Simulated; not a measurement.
Rutile NiF₂, treated with LDA (plane waves, PAW).

Run with plane-wave cutoff 520 eV, 8×8×12 k mesh (along the axes of the cell as run), Fermi–Dirac smearing 0.01 eV, spin-polarised with parallel moments, scalar-relativistic PAW data made under PBE.

The cell is scaled about its equilibrium volume:

Shape and atoms are relaxed at each volume.

```csv
V (Å³/atom),P (GPa),direct gap at Γ (eV),c (Å),a (Å)
9.964,6.53,0.074,3.009,4.457
10.171,3.08,0.099,3.020,4.495
10.379,0.01,0.089,3.032,4.532
10.587,-2.71,0.080,3.043,4.569
10.794,-5.13,0.071,3.053,4.606
```

The gap at Γ does not follow one straight line over these volumes.

Note: the magnetic order was assumed, not searched for or taken from measurement; the volume lies 7 % below that of the published cell; without U or exact exchange, gaps and moments of open d shells tend to come out too small.
